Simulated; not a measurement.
Given:

```
BiLi3
1.0
    0.00000     3.32623     3.32623
    3.32623     0.00000     3.32623
    3.32623     3.32623     0.00000
Li Bi
3 1
Direct
  0.75000   0.75000   0.75000
  0.25000   0.25000   0.25000
  0.50000   0.50000   0.50000
  0.00000   0.00000   0.00000
```

Calculation: PBEsol with spin-orbit coupling, rigid bands (plane waves, PAW). Condition of this run: spin-orbit coupling switched on. Geometry: cell and atoms relaxed with PBEsol.

Is this a good metal at this level?

No. No gap is resolved, and few carriers conduct, as in a semimetal or a zero-gap semiconductor. N(E_F) = 0.147 states/eV a cell at 300 K and the Drude plasma energy along the best axis is 0.71 eV, several times under that of a simple or noble metal.

Computed structure with no diffraction record at hand here (it may be known, metastable or hypothetical): Li3Bi (Fm-3m).
